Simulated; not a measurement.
A structure of fcc Al (1 1 1) on alpha Ga2O3 (0 0 1) (film strained to the substrate, started from cuts of the bulks and a machine-learned relaxation) off equilibrium:

```xyz
42
Lattice="5.0578 0.0000 -0.0151 -2.5289 4.3802 0.0093 2.0335 0.0100 23.5835" Properties=species:S:1:pos:R:3 pbc="T T T"
Ga     5.0560     0.0546     5.3953
Ga     2.5239     1.5799     3.0354
Ga    -0.0023     2.9760     4.7801
Ga     2.5195     1.5099     7.0379
O      3.4588     0.0851     3.9567
O      0.7807     1.3712     3.9554
O      1.5210     2.9714     6.2078
O     -0.7768     4.2942     6.2454
O      4.2852     1.6444     6.2040
O      3.2919     3.1356     3.9506
Ga     2.5371     1.4929     9.9160
Ga    -0.0106     2.9632     7.6587
Ga     5.0634     0.0347     9.2773
Ga     0.0691     2.9815    11.6611
O      0.9944     1.5020     8.4842
O      3.2821     2.8239     8.4531
O      1.5423     0.0095    10.7381
O      4.2962     1.4276    10.7229
O      1.7978     3.0969    10.7421
O      3.2944     0.1723     8.4814
Ga     0.0284     2.7907     0.9407
Ga     5.0348     0.0745    12.1007
Ga     2.4063     1.3633    13.7549
Ga     4.9933     0.0463     2.5721
O      3.3187     3.0562    13.2685
O      0.7671     4.3361    12.9146
O      4.0349     1.4585     1.7497
O      1.6950     2.8595     1.7834
O      1.5475     0.0464     1.4215
O      0.7238     1.6081    12.9395
Al     3.6099     0.1046    15.8242
Al     0.7601     1.7361    15.8198
Al     3.6417     3.4131    15.0697
Al     2.6751     1.7754    17.8960
Al     0.1067     3.1765    18.0653
Al     5.2625     0.2014    18.0407
Al     1.8212     3.1992    20.3615
Al     1.9250     0.3197    20.2428
Al     4.3384     1.6751    20.2240
Al     3.4239     0.5126    23.2042
Al     0.8960     1.5622    22.4740
Al     3.7406     3.2123    22.4449
```

Level of theory: PBE (plane waves to 420 eV, PAW). Spin–orbit coupling is left out; the runs are not spin-polarised. Its k-point mesh 6×6×1, Fermi–Dirac width 0.05 eV.

### Question
What forces act on the atoms (eV/Å, in the order given), and what is the pressure?

### Answer
| atom | Fx | Fy | Fz |
|---|---|---|---|
| Ga1 | 0.016 | 0.027 | 0.047 |
| Ga2 | 0.017 | -0.155 | 0.027 |
| Ga3 | 0.015 | 0.012 | -0.018 |
| Ga4 | 0.023 | -0.008 | -0.062 |
| O5 | -0.044 | 0.062 | -0.096 |
| O6 | 0.049 | -0.024 | -0.133 |
| O7 | 0.033 | 0.011 | 0.008 |
| O8 | -0.001 | 0.014 | -0.005 |
| O9 | 0.010 | -0.014 | -0.016 |
| O10 | -0.045 | -0.080 | -0.024 |
| Ga11 | 0.015 | -0.004 | 0.025 |
| Ga12 | 0.023 | 0.024 | 0.070 |
| Ga13 | 0.039 | 0.001 | -0.040 |
| Ga14 | -0.125 | -0.091 | -0.028 |
| O15 | -0.001 | 0.012 | 0.002 |
| O16 | 0.025 | 0.028 | 0.005 |
| O17 | 0.003 | -0.055 | 0.132 |
| O18 | 0.033 | 0.069 | 0.097 |
| O19 | -0.092 | -0.001 | 0.025 |
| O20 | 0.032 | -0.017 | -0.016 |
| Ga21 | -0.236 | 0.156 | 0.739 |
| Ga22 | -0.087 | -0.014 | -0.098 |
| Ga23 | -0.005 | 0.265 | -0.744 |
| Ga24 | -0.027 | -0.081 | 0.095 |
| O25 | 0.263 | 0.012 | 0.465 |
| O26 | 0.042 | 0.022 | 0.042 |
| O27 | 0.057 | -0.135 | -0.154 |
| O28 | 0.000 | 0.040 | -0.042 |
| O29 | 0.099 | 0.242 | -0.453 |
| O30 | -0.087 | -0.125 | 0.151 |
| Al31 | 0.005 | 0.066 | -0.035 |
| Al32 | 0.031 | 0.056 | -0.100 |
| Al33 | -0.152 | -0.303 | -0.020 |
| Al34 | 0.091 | 0.029 | 0.119 |
| Al35 | 0.076 | 0.032 | 0.105 |
| Al36 | -0.023 | 0.050 | 0.075 |
| Al37 | -0.052 | 0.100 | -0.072 |
| Al38 | -0.086 | -0.062 | -0.117 |
| Al39 | -0.003 | 0.039 | -0.113 |
| Al40 | 0.203 | -0.307 | 0.012 |
| Al41 | -0.045 | 0.054 | 0.102 |
| Al42 | -0.091 | 0.052 | 0.043 |

Pressure: 0.76 GPa.
